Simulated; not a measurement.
Take SnS2 in the CdI2 type structure (space group P-3m1, No. 164; layered, stacked along the Cartesian z axis) as the base.

```xyz
3
Lattice="3.6609 0.0000 0.0000 -1.8304 3.1704 0.0000 0.0000 0.0000 5.9642" Properties=species:S:1:pos:R:3 pbc="T T T"
Sn     0.0000     0.0000     0.0000
S      0.0000     2.1136     1.4645
S      1.8304     1.0568     4.4997
```

Cartesian axes are those of the cell as printed.

Computed with DFT with r2SCAN+rVV10, PAW potentials and a 500 eV plane-wave cutoff, without spin-orbit coupling.

Now apply this change: the cell is compressed by 0.84 % along x with no lateral relaxation; the atoms relax in the strained cell.

Question: Predict the stress tensor and what it implies for the stiffness.

Answer: Stress of the strained cell less that of the base (GPa, compression positive):
```
   1.18    0.00    0.00
   0.00    0.30   -0.01
   0.00   -0.01    0.10
```

Then −Δσ_ii/ε with ε = -0.0084 gives relaxed-ion elastic constants: C11 ≈ 140 GPa and C12 ≈ 36 GPa.

No phonon test of stability was made.
